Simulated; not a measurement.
zinc-blende AlP, cell Al32P32, at 100 K and a fixed volume of 20.89 Å³/atom (total pressure 0.5 GPa in the classical run, on this k-sampling). These are PBE (plane waves, PAW) values and carry that method's errors. k-points: Γ only. In so small a cell the nuclei's motion splits the degenerate band edges, which exaggerates the narrowing of the gap, so its shifts hold for this cell and not for the bulk crystal. The nuclei were sampled twice by Langevin dynamics: as classical particles (4.9 ps), and as quantum particles by path-integral MD with a ring of 9 beads (1.3 ps). The classical run's thermal shifts were scaled from its mean of 100 K to the target. k_BT = 8.6 meV.

With classical nuclei:

- kinetic energy of the nuclei (meV/atom): 13
- potential energy above the static lattice (meV/atom): 13
- pressure above the static lattice's (GPa): 0.12
- U_iso of Al (mean-square displacement along one axis): 0.0020 Å²
- U_iso of P (mean-square displacement along one axis): 0.0018 Å²
- Al-P bond: mean and spread (Å): 2.387, 0.034
- shift of the gap at the cell's Γ point from the static lattice (meV): -84

Problem. What do these quantities become with quantum nuclei?

Solution. 
| Property | Value |
|---|---|
| kinetic energy of the nuclei (meV/atom) | 29 |
| potential energy above the static lattice (meV/atom) | 29 |
| pressure above the static lattice's (GPa) | 0.41 |
| U_iso of Al (mean-square displacement along one axis) | 0.0030 Å² |
| U_iso of P (mean-square displacement along one axis) | 0.0027 Å² |
| Al-P bond: mean and spread (Å) | 2.387, 0.055 |
| shift of the gap at the cell's Γ point from the static lattice (meV) | -150 |
